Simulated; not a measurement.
Starting structure for N on the 1x1 (10-10) surface of wurtzite AlN (cut with top plane Al + N), one in a 2x1 cell, started at the site 'hollow Al-Al-N-N'.

```
CELL_PARAMETERS angstrom
      6.26051     0.00000     0.00000
      0.00000     5.01816     0.00000
      0.00000     0.00000    28.50000
ATOMIC_POSITIONS crystal
  Al 0.25000 0.02241 0.35083
  Al 0.75000 0.02241 0.35083
  N  0.25000 0.37314 0.34316
  N  0.75000 0.37314 0.34316
  Al 0.00000 0.48987 0.37024
  Al 0.50000 0.48987 0.37024
  N  0.00000 0.87145 0.37292
  N  0.50000 0.87145 0.37292
  Al 0.00000 0.99850 0.43815
  Al 0.50000 0.99850 0.43815
  N  0.00000 0.37756 0.43675
  N  0.50000 0.37756 0.43675
  Al 0.25000 0.49439 0.46754
  Al 0.75000 0.49439 0.46754
  N  0.25000 0.87668 0.46832
  N  0.75000 0.87668 0.46832
  Al 0.25000 0.99439 0.53246
  Al 0.75000 0.99439 0.53246
  N  0.25000 0.37668 0.53168
  N  0.75000 0.37668 0.53168
  Al 0.00000 0.49850 0.56185
  Al 0.50000 0.49850 0.56185
  N  0.00000 0.87756 0.56325
  N  0.50000 0.87756 0.56325
  Al 0.00000 0.98987 0.62976
  Al 0.50000 0.98987 0.62976
  N  0.00000 0.37145 0.62708
  N  0.50000 0.37145 0.62708
  Al 0.25000 0.52241 0.64917
  Al 0.75000 0.52241 0.64917
  N  0.25000 0.87314 0.65684
  N  0.75000 0.87314 0.65684
  N  0.03432 0.68066 0.69122
```

Level of theory: PBE (plane waves to 420 eV, PAW).

Slab: 33 atoms, 8.9 Å thick at the start under the adsorbate (thin: gaps and levels are the slab's own); k 3x4x1, smearing 0.01 eV, dipole-corrected; 16 atoms held, the rest relaxed; no symmetry held; spin-polarised, no spin-orbit, no U, no dispersion correction. Held atoms (counted from 1): 1, 2, 3, 4, 5, 6, 7, 8, 9, 10, 11, 12, 13, 14, 15, 16.

Q: Which atoms move most when this structure relaxes, how far, and what energy is gained?

A: the energy falls by 3.21 eV; the adsorbate paired with a surface N atom. At the end it is bonded to Al + N. In PBE this state lies 0.04 eV over the lowest of the starts that converged ('hollow Al', where the adsorbate paired with a surface N atom). Moves over a fifth of the largest (Å, atoms counted from 1):

| atom | Δx | Δy | Δz |
|---|---|---|---|
| N33 | 1.35 | 0.34 | 0.31 |

Path of the relaxation:

```csv
step,E − E_final (eV)
1,3.213
2,2.016
4,0.622
5,0.326
6,0.147
7,0.050
9,0.000
10,0.000
```
